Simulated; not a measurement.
**How far PBE-D3(BJ) and r2SCAN+rVV10 part for Sb2Te3, pressure 7.5 GPa**

Consider Sb2Te3 in the Bi2Te3 type structure (space group R-3m, No. 166; a = 4.276 Å, c = 29.825 Å (hexagonal axes)).

(Cell as relaxed with PBE-D3(BJ).)

Levels (PAW): PBE-D3(BJ) (420 eV, no spin-orbit coupling); r2SCAN+rVV10 (500 eV, no spin-orbit coupling).

Each level relaxes its own structure.

| base | PBE-D3(BJ) | r2SCAN+rVV10 |
|---|---|---|
| volume per atom | 31.49 Å³ | 32.80 Å³ |
| lattice parameter a | 427.6 pm | 428.6 pm |

Now apply this change: a hydrostatic pressure of 7.5 GPa.

```tsv
quantity	PBE-D3(BJ)	r2SCAN+rVV10
c/a ratio	7.097	7.018
shortest interatomic distance	293.1 pm	293.4 pm
```

PBE-D3(BJ)'s c/a ratio lies 0.0795 above r2SCAN+rVV10's; PBE-D3(BJ)'s shortest interatomic distance lies 0.3 pm below r2SCAN+rVV10's (0.1 %). Neither level is exact; r2SCAN+rVV10 is the comparison here, not a measurement.

A case with no gap was solved on a k-mesh chosen for an insulator, which is coarse for it. Load acts through the strain it causes; cell and atoms are relaxed under it. No phonon test of stability was made. Competing high-pressure phases were not computed. The final runs are not spin-polarised.
